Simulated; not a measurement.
**How far PBE and r2SCAN part for Ta, x(V) = 0.667, 3 atoms, I4/mmm**

Base system: Ta in the bcc (W type) structure (space group Im-3m, No. 229; a = 3.320 Å).

(Cell as relaxed with PBE.)

Levels (PAW): PBE (420 eV, no spin-orbit coupling); r2SCAN (500 eV, without spin-orbit coupling).

Each level relaxes its own structure.

```json
[
 {"base": "volume per atom", "PBE": "18.29 Å³", "r2SCAN": "18.05 Å³"},
 {"base": "lattice parameter a", "PBE": "3.320 Å", "r2SCAN": "3.305 Å"},
 {"base": "band gap", "PBE": "zero", "r2SCAN": "zero"}
]
```

It is then changed as follows: V replaces 66.7 % of the Ta, ordered in a cell of 3 atoms (starting symmetry I4/mmm) and fully relaxed.

| quantity | PBE | r2SCAN |
|---|---|---|
| shortest interatomic distance | 2.581 Å | … |
| mixing energy (to 0.01 eV only: unlike meshes or grids) | +0.02 eV/atom | … |

What does r2SCAN give?


- shortest interatomic distance, r2SCAN: 2.561 Å
- mixing energy (to 0.01 eV only: unlike meshes or grids), r2SCAN: +0.02 eV/atom

PBE's shortest interatomic distance lies 0.0195 Å above r2SCAN's (0.8 %); the two agree on the mixing energy. Neither level is exact; r2SCAN is the comparison here, not a measurement.

These are small ordered cells, not random alloys; other orderings at the same x differ. Whether these cells are dynamically stable was not tested. Seeded moments were not kept for x(V) = 0.667, 3 atoms, I4/mmm and Ta → V. All final runs are without spin polarisation. An odd electron count without spin: TaV2.
